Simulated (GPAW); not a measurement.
Input and output of a self-consistent single point for SnSe2 (P1, 3 atoms in the cell) (GPAW).

Method of the run: PBE, GPAW PAW datasets PBE (gpaw-data 1.0.1) (plane waves; GPAW).

The change in words: atoms moved at random. Reference geometry:
```
CELL_PARAMETERS angstrom
      1.90500    -3.29956     0.00000
      1.90500     3.29956     0.00000
      0.00000     0.00000     6.14000
ATOMIC_POSITIONS crystal
  Sn 0.00000 0.00000 0.00000
  Se 0.33333 0.66667 0.25000
  Se 0.66667 0.33333 0.75000
```

Reference input (self-consistent single point, DFT PBE, plane waves, GPAW PAW datasets PBE (gpaw-data 1.0.1)): mode = pw; ecut = 600 eV; xc = PBE; kpts = 7 7 4; mesh shift (steps) = 0 0 0; occupations.name = fermi-dirac; occupations.width = 0.05 eV; nbands = -4; convergence.bands = -2; symmetry.symmorphic = false; symmetry.tolerance = 0.0005; maxiter = 150. This run's input differs from it in these lines:

```diff
@@ -8,5 +8,5 @@
                     [0.000000, 0.000000, 6.140000]],
-              positions=[[0.000000, 0.000000, 0.000000],
-                         [1.905000, 1.099852, 1.535000],
-                         [1.905000, -1.099852, 4.605000]],
+              positions=[[-0.009632, -0.013825, 0.054720],
+                         [1.915298, 1.138743, 1.510010],
+                         [1.904333, -1.124918, 4.575276]],
               pbc=True)
```

Log, with long lists cut:

```
     iter     time        total  log10-change:
                         energy   eigst   dens
iter:   1 --:--:--   -12.132494   +0.42
iter:   2 --:--:--   -12.098463   -0.66  -1.20
iter:   3 --:--:--   -11.930357   -1.23  -1.24
iter:   4 --:--:--   -11.957588   -1.38  -1.45
iter:   5 --:--:--   -11.925382   -2.00  -1.67
iter:   6 --:--:--   -11.925308   -2.82  -2.03
iter:   7 --:--:--   -11.932404c  -3.07  -2.03
iter:   8 --:--:--   -11.915454   -2.53  -1.95
iter:   9 --:--:--   -11.915148   -3.84  -2.73
iter:  10 --:--:--   -11.914986c  -4.19  -2.83
iter:  11 --:--:--   -11.914921c  -4.28  -2.94
iter:  12 --:--:--   -11.914877c  -4.92  -3.05
iter:  13 --:--:--   -11.914901c  -4.84  -3.25
iter:  14 --:--:--   -11.914871c  -5.22  -3.33
iter:  15 --:--:--   -11.914870c  -5.52  -3.65
iter:  16 --:--:--   -11.914867c  -5.94  -3.89
iter:  17 --:--:--   -11.914867c  -6.41  -4.17c
iter:  18 --:--:--   -11.914867c  -6.70  -4.45c
iter:  19 --:--:--   -11.914867c  -7.03  -4.49c
iter:  20 --:--:--   -11.914867c  -7.26  -4.57c
iter:  21 --:--:--   -11.914867c  -7.53c -4.62c
Converged after 21 iterations.

Dipole moment: (0.240962, 0.315967, -2.378765) |e|*Ang

Energy contributions relative to reference atoms: (reference = -300217.757568)

Kinetic:        +30.151468
Potential:      -27.075041
External:        +0.000000
XC:             -14.889373
Entropy (-ST):   -0.000040
Local:           -0.101901
SIC:             +0.000000
--------------------------
Free energy:    -11.914887
Extrapolated:   -11.914867

Showing only first 2 kpts
 Kpt  Band  Eigenvalues  Occupancy
  0    11      4.98283    1.99998
  0    12      5.12767    1.99966
  0    13      6.18661    0.00001
  0    14      8.13183    0.00000

  1    11      5.00264    1.99997
  1    12      5.03281    1.99995
  1    13      7.01348    0.00000
  1    14      8.17640    0.00000

Fermi level: 5.56118

Gap: 0.777 eV
Transition (v -> c):
   [... lines left out ...]
Direct gap: 1.059 eV
Transition at: (s=0, k=0, n=12, [0.00, 0.00, 0.00])
Energy (eV): -11.914867

Forces in eV/Ang:
  0 Sn    0.09322    0.21548   -1.35278
  1 Se   -0.08282   -0.29070    1.37771
  2 Se   -0.01044    0.07533   -0.02410

Stress tensor:
    -0.028713     0.000633     0.001156
     0.000633    -0.032727     0.006002
     0.001156     0.006002    -0.036036
Stress (GPa, Voigt): [-4.6003 -5.2434 -5.7736  0.9616  0.1852  0.1014]
```

The run converged in 21 iterations. GPAW prints stress with tension positive. Against the reference run the free energy goes up by 20.2 meV/atom, the pressure goes from 5.08 to 5.21 GPa, the largest force goes from 0.689 to 1.410 eV/Å and the gap on the mesh goes from 0.822 to 0.777 eV.

The starting cell has typed, rounded lattice constants, without a prior relaxation at this level. For this run, on top of that: atoms moved at random. With a pressure of about 5 GPa the cell is away from its equilibrium volume at this level. Forces in this geometry exceed 1 eV/Å.

Cost on one core of a shared machine: roughly 2 min.
